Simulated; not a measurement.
Start from Al in the fcc (Cu type) structure (space group Fm-3m, No. 225; a = 4.0140 Å).

The other end (x = 1) is Cu in the fcc (Cu type) structure (space group Fm-3m, No. 225): 11.31 Å³/atom, gap zero.

The values are results of DFT with PBEsol, PAW potentials and a 420 eV plane-wave cutoff, scalar-relativistic without spin-orbit coupling, earlier PAW set, not measurements.

Base values:

The shortest interatomic distance is 2.838 Å.

Perturbation: a fraction x = 0.25 of the Al sites is given to Cu, ordered in a cell of 4 atoms (starting symmetry C2/m) and fully relaxed.

Tabulated Pauling electronegativity and covalent radius: Al 1.61, 1.21 Å; Cu 1.90, 1.32 Å.

Starting cell:

```yaml
crystal:
  lattice:
    - [0.00000, -1.95544, -1.95544]
    - [-1.95544, -1.95544, 3.91087]
    - [-3.91087, 1.95544, -1.95544]
  atoms:
    - { symbol: Al, position: [0.00000, 0.00000, 0.00000] }
    - { symbol: Al, position: [0.50000, 0.00000, 0.50000] }
    - { symbol: Cu, position: [0.75000, 0.50000, 0.25000] }
    - { symbol: Al, position: [0.25000, 0.50000, 0.75000] }
```

Task: Estimate the effect on the mixing energy, shortest interatomic distance and deviation of the volume from the linear.

Result: The mixing energy amounts to -0.05 eV/atom (to 0.01 eV only: unlike meshes or grids); the shortest interatomic distance falls by 0.193 Å (2.838 Å → 2.645 Å); the deviation of the volume from the linear (Vegard-type) interpolation amounts to -1.6 %.

These are small ordered cells, not random alloys; other orderings at the same x differ. Whether these cells are dynamically stable was not tested. The final runs are not spin-polarised.
